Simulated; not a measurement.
Starting structure for a constructed model of the (111) surface of fcc Ni, ferromagnetic, a pseudomorphic layer of Os in the other hollow (bottom of the slab: a bare face, its two planes held).

```yaml
crystal:
  lattice:
    - [2.48857, 0.00000, 0.00000]
    - [-1.24429, 2.15517, 0.00000]
    - [0.00000, 0.00000, 29.00000]
  atoms:
    - { symbol: Ni, position: [0.33333, 0.66667, 0.28340] }
    - { symbol: Ni, position: [0.66667, 0.33333, 0.35347] }
    - { symbol: Ni, position: [0.00000, 0.00000, 0.42353] }
    - { symbol: Ni, position: [0.33333, 0.66667, 0.49360] }
    - { symbol: Ni, position: [0.66667, 0.33333, 0.56366] }
    - { symbol: Ni, position: [0.00000, 0.00000, 0.63373] }
    - { symbol: Os, position: [0.66667, 0.33333, 0.71660] }
```

Method: PBE (plane waves to 420 eV, PAW).

Model: 7-atom slab, 12.6 Å thick at the start, 17x17x1 mesh, Fermi-Dirac 0.1 eV, dipole correction, 2 atoms held, the rest relaxed; symmetry of the start imposed; spin-polarised, no spin-orbit, no U. Held atoms (counted from 1): 1, 2.

Which atoms move most when this structure relaxes, how far, and what energy is gained?

the energy falls by 0.19 eV. The run ends with a moment of 3.5 μB a cell. In PBE it is, or lies within 0.01 eV a 1x1 cell of, the lowest of the 2 structures of its composition computed so far; larger cells were not tried. Moves over a fifth of the largest (Å, atoms counted from 1):

```json
[
 {"atom": "Os7", "Δx": "0.00", "Δy": "0.00", "Δz": "-0.24"}
]
```

Path of the relaxation:

| step | E − E_final (eV) | largest force component (eV/Å) |
|---|---|---|
| 1 | 0.189 | 1.146 |
| 2 | 0.003 | 0.148 |
| 3 | 0.000 | 0.059 |
| 4 | 0.000 | 0.003 |
